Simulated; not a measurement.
Abridged output:

```
Relaxation: its limit of steps is 50 (relax.max_steps)
Pseudopotential: Pb, paw, valence charge 14
Pseudopotential: I, paw, valence charge 17
Crystal: 3 atoms, lattice volume = 135.591 Å³
Basis set: ecut = 500 eV, 3451 PW (Γ), exchange–correlation on 144×144×216 points (64 copies of the dense FFT grid, shifted against one another)
Bands: 29, of which v1, the nominal top of the filled ones, is band 24 counted from 1 (23 counted from 0)
Symmetry: 12 space group operations
k-points: 40 of 320
Functional: x = r2scan, c = r2scan + rvv10(b = 11.95, C = 0.0093); τ floored in thin density (d = 2e-4 eV/Å³)
SCF iter   1: F=—  HF=-26973.726637 eV  |F-HF|=—  |Δ(HF+E_count)|=         —  Δρ=1.34e-2  dr2=2.24e-1  dr2_τ=3.89e-3  ethr=4.52e-4  ⟨swp⟩=1.4  Hψ=7398  notcnv=0
SCF iter   2: F=—  HF=-26973.797492 eV  |F-HF|=—  |Δ(HF+E_count)|=   7.09e-2  Δρ=7.00e-3  dr2=6.21e-2  dr2_τ=2.31e-3  ethr=4.52e-4  ⟨swp⟩=3.0  Hψ=2079  notcnv=0
SCF 1 converged in 7 iterations: F = -26973.840152 eV  dr2 = 6.02e-8
relax step   1: F+E_penalty+E_count = -26973.84015217 eV  Δ(F+E_penalty+E_count) = +0.000e0 eV  max|allowed force component| = 2.286e-1 eV/Å  Δτ_max = 0.0000 Å  P = -1.583 GPa  Ω = 135.591 Å³  fix = [a, b, gamma]  reactions: a -1.846, b -1.846 GPa  (7 SCF iters, dr2 threshold 1.00e-7 eV, accepted)
[... steps on the carried basis left out ...]
relax step   5: F+E_penalty+E_count = -26973.85858553 eV  Δ(F+E_penalty+E_count) = -5.368e-5 eV  max|allowed force component| = 1.866e-4 eV/Å  Δτ_max = 0.0031 Å  P = -0.738 GPa  Ω = 132.381 Å³  energy of the carried Pulay correction = +2.903e-4 eV  fix = [a, b, gamma]  reactions: a -1.108, b -1.108 GPa  (6 SCF iters, dr2 threshold 2.00e-9 eV, accepted)
Crystal: 3 atoms, lattice volume = 132.381 Å³
Basis set: ecut = 500 eV, 3355 PW (Γ), exchange–correlation on 144×144×200 points (64 copies of the dense FFT grid, shifted against one another)
SCF iter   1: F=—  HF=-26973.857872 eV  |F-HF|=—  |Δ(HF+E_count)|=         —  Δρ=1.25e-4  dr2=4.60e-7  dr2_τ=3.02e-7  ethr=6.54e-7  ⟨swp⟩=3.5  Hψ=9084  notcnv=0
SCF iter   2: F=—  HF=-26973.858257 eV  |F-HF|=—  |Δ(HF+E_count)|=   3.85e-4  Δρ=6.33e-5  dr2=1.21e-7  dr2_τ=2.20e-6  ethr=9.59e-10  ⟨swp⟩=3.1  Hψ=2388  notcnv=0
SCF 6 converged in 7 iterations: F = -26973.858300 eV  dr2 = 2.61e-13
SCF converged after 7 iterations
Free energy (F): -26973.858300 eV
Internal energy: -26973.858300 eV  (E = F + TS)
E sigma→0 (E₀):  -26973.858300 eV
Fermi energy:    5.495407 eV
--- Forces (eV/Å), atoms counted from 1 ---
  atom   1  Pb    -0.00000000     0.00000000     0.00000000
  atom   2  I     -0.00000000    -0.00000000     0.00021974
  atom   3  I      0.00000000     0.00000000    -0.00021974
--- Stress (GPa, compression-positive) ---
       -1.109202      -0.000000       0.000000
       -0.000000      -1.109202      -0.000000
        0.000000      -0.000000      -0.000964
  P = ⅓ Tr σ = -0.7398 GPa (-7.398 kbar)
--- Relaxed structure (5 steps of the walk, 5 accepted, 1 SCFs on fresh bases) ---
  cell:  # Å, volume = 132.3811 Å³
    - [4.76417574630607, -2.886737876050488e-11, 9.525406664605997e-34]
    - [2.382087873178035, 4.12589722438031, -3.4865408205234256e-34]
    - [1.3791768450625287e-33, -1.3791768450625287e-33, 6.734724658945122]
  atoms:
    - { symbol: Pb, position: [3.98651961013609e-35, -2.299916070151667e-34, 0.0] }
    - { symbol: I, position: [0.33333333333333337, 0.33333333333333326, 0.2618783842499995] }
    - { symbol: I, position: [0.6666666666666667, 0.6666666666666665, 0.7381216157500005] }
```

Q: What was computed, and what are the main results?

A: PbI2, 3 atoms in the cell, with plane-wave PAW DFT at the r2SCAN+rVV10 level (500 eV), no spin-orbit coupling, earlier PAW set. The last SCF converged to F = -26973.858300 eV, or -8991.2861 eV per atom, at a pressure of -0.74 GPa. The total energy compares only with runs of the same code, potentials and settings.

With I and Pb present, leaving out spin-orbit coupling can change the band edges. The cells carry an imposed strain or load. No phonon test of stability was made. The cell was made from PbI2 in the CdI2 type structure (space group P-3m1, No. 164) by this change: biaxial strain +4.47 %, plane normal [001], relaxed out of plane.

Keys are those of the program.
